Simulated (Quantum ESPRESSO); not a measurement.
**Convergence test for Al3Sc (P1, 4 atoms in the cell)**

```
Al3Sc
1.0
    4.10000     0.00000     0.00000
    0.00000     4.10000     0.00000
    0.00000     0.00000     4.10000
Sc Al
1 3
Cartesian
  0.02974  -0.02520  -0.02722
  0.01590   1.99371   2.08663
  2.00818   0.06026   1.99071
  2.04618   2.07124   0.04988
```

Computed with PBE, GBRV 1.5 ultrasoft (PBE) pseudopotentials (plane waves; Quantum ESPRESSO).

The starting cell has typed, rounded lattice constants, without a prior relaxation at this level. Its atoms were displaced at random from the sites of space group no. 221.

Held fixed: ecutwfc = 50 Ry; ecutrho = 400 Ry; occupations = smearing; smearing = gaussian; degauss = 0.0073499 Ry; potentials = {Sc: sc_pbe_v1.uspp.F.UPF, Al: al_pbe_v1.uspp.F.UPF}; conv_thr = 1e-09 Ry; mixing_beta = 0.4.

ΔF is the free energy per atom less that of the last row (automatic 11 11 11 0 0 0).

```
K_POINTS                  ΔF (meV/atom)  pressure (GPa)  largest force (eV/Å)  k-points  plane waves
------------------------  -------------  --------------  --------------------  --------  -----------
automatic 1 1 1 0 0 0            1166.7            9.62                 0.601         1         2801
automatic 2 2 2 0 0 0             340.8            5.31                 0.488         8         2801
automatic 3 3 3 0 0 0              43.1            0.63                 0.682        14         2801
automatic 4 4 4 0 0 0              30.8            0.87                 0.641        36         2801
automatic 5 5 5 0 0 0              -2.0            0.52                 0.675        63         2801
automatic 6 6 6 0 0 0               3.6            0.55                 0.660       112         2801
automatic 11 11 11 0 0 0           0.00            0.61                 0.661       666         2815
```

Energy within 10 meV/atom of the last row: from K_POINTS = automatic 5 5 5 0 0 0 on; the one before it is off by 31 meV/atom.
